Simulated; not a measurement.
## ZnSiP2: energy against strain

ZnSiP2 (chalcopyrite, I-42d, 18.267 Å³/atom and stress up to 0.01 GPa in the relaxed cell, c along z) under a strain ε along a (axis x), the other axes held. LDA in a plane-wave DFT program (PAW, default set), 420 eV, 9×9×9 Γ-centred mesh, Fermi-Dirac smearing 0.05 eV; ions are relaxed, or left where forces stay under 0.02 eV/Å, within the symmetry of each cell.

Here s stands for strain and y for E less E0.

| strain (%) | E less E0 (meV/atom) |
|---|---|
| -3.00 | ? |
| -1.50 | 1.96 |
| -0.75 | 0.48 |
| 0.00 | 0.00 |
| 0.75 | 0.49 |
| 1.50 | 1.94 |

Task: Using a parabola, estimate the missing y at s = -3.00 from the other rows, showing the fit.

Result: Least squares gives y = -0.002 - 0.0040·s + 0.8673·s². Residuals (row less fit): 0.005, -0.009, 0.002, 0.007, -0.003; standard error 0.009 (degrees of freedom: 2). Twice the quadratic coefficient over the volume, 2 × 0.8673 meV × 10⁴ × 0.1602 / 18.267 Å³, is the elastic constant C11 = 152.1 ± 0.8 GPa (± standard error of the fit, which holds the terms cut off). At the withheld row, y = -0.002 - 0.0040 × (-3.00) + 0.8673 × (-3.00)² = 7.816 meV/atom. The calculation gives 7.97 meV/atom, 0.154 meV/atom above the prediction (1.9 % of the range of y in the table). The row lies outside the fitted rows, so this is an extrapolation. From the scatter of the fitted rows alone, a prediction at this place has a standard error of 0.037 meV/atom, so the miss is 4.2 times that.

A polynomial of degree 3 through the 8 other runs of the series gives 7.98 there, so most of the miss is curvature that the fit leaves out. Rows are the converged runs of the series near zero and its far end; series whose fitted rows scatter by over a few per cent of the range, as at a crossing or softening among them, aren't shown in this form, nor equations of state whose B0' disagrees with the runs' pressures. Most that stay on the fit to the last digits aren't either.
